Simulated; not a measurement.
Base system: HgSe in the zinc blende structure (space group F-43m, No. 216; a = 6.260 Å). Axes: x, y, z lie along the cube axes.

Computed with an electronic-structure code, PBE, PAW, cutoff 420 eV, scalar-relativistic without spin-orbit coupling.

For the base:

| Property | Result |
|---|---|
| Band gap | zero |

Modification: a free-standing slab of 2 layers (4 atoms, 2 a layer) is cut normal to [110], with 15 Å of vacuum and the in-plane cell held at bulk.

Question: What does the calculation give for the gap character, band gap and excess energy per area of both faces after the change?

Answer: The gap character amounts to direct at Γ; the band gap changes from zero to 1.11 eV; the excess energy per area of both faces (slab less bulk energy over the cell's area: twice a surface energy) amounts to 0.18 J/m².

Slab and bulk use different k-meshes, which limits the precision of the excess energy. With Hg present, leaving out spin-orbit coupling can change the band edges. No phonon test of stability was made. The final runs are not spin-polarised. The zero or small gap of HgSe can change with the level of theory. k-point labels follow each cell's own Brillouin zone.
